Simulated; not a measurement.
Worked example: self-consistent single point of MgI2 (P-3m1, 3 atoms in the cell) in the unnamed code.

Method of the run: PBE0, PAW files made with PBE (plane waves; the unnamed code).

```
MgI2
1.0
    4.19484     0.00000     0.00000
   -2.09742     3.63284     0.00000
    0.00000     0.00000     7.10431
Mg I
1 2
Direct
  0.00000   0.00000   0.00000
  0.33333   0.66667   0.23408
  0.66667   0.33333   0.76592
```

Reference input (self-consistent single point, DFT, PBE0, plane waves, PAW files made with PBE): basis.ecutwfc = 420 eV; kpoints.mp_grid.grid = 5 5 3; hamiltonian.xc = pbe0; hamiltonian.pseudopotentials = {kind: paw} (the program's default PAW files); scf.occupations.method = fixed. This run's input differs from it in these lines:

Unnamed-code input:
```diff
@@ -13,3 +13,3 @@
   mp_grid:
-    grid: [5, 5, 3]
+    grid: [4, 4, 2]
 hamiltonian:
```

Log, with long lists cut:

```
   [... inner SCF lines left out ...]
SCF 1 stopped early in 5 iterations: F = -16952.996733 eV  dr2 = 1.30e-4
Functional: x = 0.75 pbe(κ = 0.804, μ = 0.2195149727645171) + 0.25 exact, c = pbe(β = 0.06672455060314922)
Exchange kernel: α = 0.2500, full range, Wigner–Seitz truncation, v(0) = 7879.7246 eV·Å³, q-mesh 4×4×2, nearest image of the exchange supercell L = 14.21 Å, …
SCF 2 stopped early in 5 iterations: F = -16961.288160 eV  dr2 = 2.51e-6
hybrid outer 1: dexx = +7.880e-3 eV, tail = 5.24e-5 eV
   [... lines left out ...]
hybrid outer 2: dexx = +4.139e-7 eV, tail = 2.97e-8 eV, Δε = 4.04e-3 eV (about 1.88e-4 eV left of the loop's levels), ΔF = 1.52e-2 eV/Å (tail 3.29e-3)
Exchange kernel: α = 0.2500, full range, Wigner–Seitz truncation, v(0) = 7879.7246 eV·Å³, q-mesh 4×4×2, nearest image of the exchange supercell L = 14.21 Å, …
SCF 4 converged in 2 iterations: F = -16961.288150 eV  dr2 = 1.27e-10
hybrid outer 3: dexx = +2.609e-10 eV, tail = 2.74e-10 eV, Δε = 2.96e-5 eV (about 6.07e-6 eV left of the loop's levels), ΔF = 3.83e-4 eV/Å (tail 3.18e-4)
hybrid SCF converged: 3 outer / 13 inner (+5 warm-up), last move |dexx| = 2.61e-10 eV, tail = 2.74e-10 eV
Stability not checked (fock_operator)
Free energy (F): -16961.288150 eV
Frozen-core exchange: fock
Internal energy: -16961.288150 eV  (E = F + TS)
E sigma→0 (E₀):  -16961.288150 eV
Fermi energy:    3.220018 eV
--- Forces (eV/Å), atoms counted from 1 ---
  atom   1  Mg     0.00000000     0.00000000     0.00000000
  atom   2  I      0.00000000     0.00000000    -0.09575866
  atom   3  I      0.00000000    -0.00000000     0.09575866
--- Stress (GPa, compression-positive) ---
       -0.149486       0.000000      -0.000000
        0.000000      -0.149486      -0.000000
       -0.000000      -0.000000      -0.040562
  P = ⅓ Tr σ = -0.1132 GPa (-1.132 kbar)
  The stress holds the Pulay correction. Without it, at fixed plane waves, as pw.x and ABINIT print it: P = -0.1287 GPa
```

The run converged, with 18 iterations in all over 4 SCF loops. Against the reference run the free energy rises by 4.9 meV/atom, the pressure hardly changes (-0.19 to -0.11 GPa), the largest force goes from 0.092 to 0.096 eV/Å and the gap on the mesh goes from 5.373 to 5.306 eV.

The starting cell comes from a database of computed structures (which also holds hypothetical and non-ambient phases and stackings), without a prior relaxation at this level. Its lattice was rescaled by a random factor within 2.5 % of one. Spin-orbit coupling is off. The unnamed code's pressure includes its estimate of the finite-basis (Pulay) stress.

Cost on one core of a shared machine: roughly 30 s.
